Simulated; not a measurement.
# What uniaxial strain ε_yy = −2.10 % does to LaWN3

Take LaWN$_{3}$ (space group P4mm, No. 99; a = 3.934 Å, c = 4.136 Å; a cell from a computed database, its experimental status unchecked) as the base. Axes: x, y, z lie along a, b, c of the conventional cell.

Now apply this change: the cell is compressed by 2.10 % along y with no lateral relaxation, atoms relaxed at fixed cell.

Method: PBEsol (PAW, without spin-orbit coupling). Settings: 12×12×11 k-points, 0.05 eV Fermi–Dirac smearing.

```csv
quantity,base,changed,shift
space group,P4mm (No. 99),Pmm2 (No. 25),–
shortest interatomic distance,183.0 pm,183.0 pm,0.0 pm
energy relative to the base (free energy F),0 meV/atom,+6.9 meV/atom,+6.9 meV/atom
"pressure (mean of the normal stresses, compression positive)",0.0 GPa,5.0 GPa,+5.0 GPa
band gap,zero,zero,–
largest internal atomic displacement,–,0.037 Å,–
"stress (xx, yy, zz, yz, xz, xy; compression positive) (rough)",–,"(3.6, 8.4, 3.0, 0.0, 0.0, 0.0) GPa",–
```

Final structure:

```
CELL_PARAMETERS angstrom
      3.93445     0.00000     0.00000
      0.00000     3.85183     0.00000
      0.00000     0.00000     4.13551
ATOMIC_POSITIONS crystal
  La 0.50000 0.50000 0.30318
  W  0.00000 0.00000 0.78606
  N  0.00000 0.50000 0.70032
  N  0.50000 0.00000 0.71806
  N  0.00000 0.00000 0.22866
```

Without a gap, meshes like the base's 12×12×11 leave anisotropic stresses uncertain by several tenths of a GPa, and small strain energies with them. Whether these cells are dynamically stable was not tested. The final runs are not spin-polarised. This P4mm cell is a perovskite without octahedral tilts, not the low-energy phase of LaWN3, which is rhombohedral (R3c), tilted and semiconducting. The zero gap here therefore doesn't carry over to that phase, and semilocal functionals such as PBEsol also tend to underestimate gaps.
